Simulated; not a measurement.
The reference is Mg3Sb2 (space group P-3m1, No. 164; a = 4.596 Å, c = 7.272 Å).

(Cell as relaxed with PBE.)

Levels (PAW, earlier PAW set): PBE (420 eV, no SOC); r2SCAN (500 eV, spin-orbit coupling left out).

Each level relaxes its own structure.

| quantity | PBE | r2SCAN |
|---|---|---|
| volume per atom | 26.60 Å³ | [?] |
| lattice parameter a | 4.596 Å | [?] |
| lattice parameter c | 7.272 Å | [?] |
| band gap | 0.15 eV | [?] |
| gap character | indirect, Γ → k = (0, 0.417, 0.286) in the run's primitive reciprocal basis | [?] |
| hole mass | 0.061 mₑ along c, 1.1 mₑ across | [?] |

### Question
What does r2SCAN give?

### Answer

- volume per atom, r2SCAN: 26.21 Å³
- lattice parameter a, r2SCAN: 4.569 Å
- lattice parameter c, r2SCAN: 7.250 Å
- band gap, r2SCAN: 0.61 eV
- gap character, r2SCAN: indirect, Γ → K
- hole mass, r2SCAN: 0.084 mₑ along c, 1.1 mₑ across

PBE's volume per atom lies 0.395 Å³ above r2SCAN's (1.5 %); PBE's lattice parameter a lies 0.027 Å above r2SCAN's (0.6 %); PBE's lattice parameter c lies 0.022 Å above r2SCAN's (0.3 %); PBE's band gap lies 0.46 eV below r2SCAN's; they disagree on the gap character. Neither level is exact; r2SCAN is the comparison here, not a measurement.

Spin-orbit coupling, missing from the scalar runs, can matter with Sb. Effective masses come from finite differences of ±0.01 Å⁻¹. Whether these cells are dynamically stable was not tested. A zero or small gap of Mg3Sb2 can be the functional's error rather than a property of the material.
